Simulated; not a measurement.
**Hypothetical CdI2 type SiO2: point defects**

Take a 12-atom supercell of SiO2 in the CdI2 type structure (space group P-3m1, No. 164; a hypothetical phase, not in the database extracts checked; layered, stacked along the Cartesian z axis) at its relaxed geometry as the base.

```
CELL_PARAMETERS angstrom
      5.34003     0.00000     0.00000
     -2.67002     4.62460     0.00000
      2.67002     4.62460     4.54127
ATOMIC_POSITIONS crystal
  Si 0.00000 0.00000 0.00000
  Si 0.00000 0.50000 0.00000
  Si 0.50000 0.00000 0.00000
  Si 0.50000 0.50000 0.00000
  O  0.13456 0.96790 0.19877
  O  0.13456 0.46790 0.19877
  O  0.63456 0.96790 0.19877
  O  0.63456 0.46790 0.19877
  O  0.36544 0.53210 0.80123
  O  0.36544 0.03210 0.80123
  O  0.86544 0.53210 0.80123
  O  0.86544 0.03210 0.80123
```

One neutral defect a cell, atoms relaxed at fixed cell.

Computed with r2SCAN+rVV10, no spin-orbit coupling, earlier PAW set.

```csv
change,largest displacement of a host atom from its site in the perfect cell,pressure
perfect supercell,–,0.0 GPa
"H interstitial (started 1.83 Å from the nearest host atom), symmetric start",0.02 Å,5.9 GPa
"Bi on a Si site, symmetric start",0.26 Å,41.7 GPa
Li interstitial (started 2.06 Å from the nearest host atom),0.09 Å,17.6 GPa
"O interstitial (started 1.83 Å from the nearest host atom), symmetric start",0.28 Å,17.8 GPa
```

Other spin states of the defects were not ruled out. In so small a cell the defect repeats every few ångströms: this is an ordered compound, not a dilute defect. The mesh was chosen for an insulator and is coarse for the gapless case. Defects with a symmetric start kept the site's symmetry and may sit on a saddle; the others started slightly shaken. Seeded moments were not kept for Bi on a Si site and Li interstitial (started 2.06 Å from the nearest host atom).
